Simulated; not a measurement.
Hypothetical fluorite TaGe2 under a change: uniaxial strain ε_yy = −3.20 %

Base system: TaGe$_{2}$ in the fluorite structure (space group Fm-3m, No. 225; a = 6.276 Å; a hypothetical phase, not in the database extracts checked; relaxed with 0.1 eV smearing). Axes: x, y, z lie along the cube axes.

Perturbation: uniaxial strain ε_yy = −3.20 %, all other strain components held at zero, atoms relaxed at fixed cell.

The values are results of PBE (PAW, spin-orbit coupling left out), not measurements. Settings: 16×16×16 k-points, 0.1 eV Fermi–Dirac smearing.

```csv
quantity,base,changed,shift
volume per atom,20.60 Å³,19.94 Å³,-0.66 Å³
space group,Fm-3m (No. 225),I4/mmm (No. 139),–
shortest interatomic distance,5.136 bohr,5.082 bohr,-0.054 bohr
energy relative to the base (free energy F),0 meV/atom,+4.4 meV/atom,+4.4 meV/atom
"pressure (mean of the normal stresses, compression positive)",0.0 GPa,3.4 GPa,+3.4 GPa
band gap,zero,zero,–
"stress (xx, yy, zz, yz, xz, xy; compression positive)",–,"(4.0, 2.2, 4.0, 0.0, 0.0, 0.0) GPa",–
```

Cost of the whole job for the changed cell (relaxation, final SCF and bands): about 50 core-seconds (a rough figure).

Compression along y raises the stress less along y (2.2 GPa) than across it (4.0 GPa). This points to C11 < C12, so the cubic base, held by its symmetry, is elastically unstable against a tetragonal distortion. Phonons were not computed. The final runs are not spin-polarised. An odd electron count without spin: TaGe2. TaGe2 has a high density of states at the Fermi level and may be magnetic at this level.
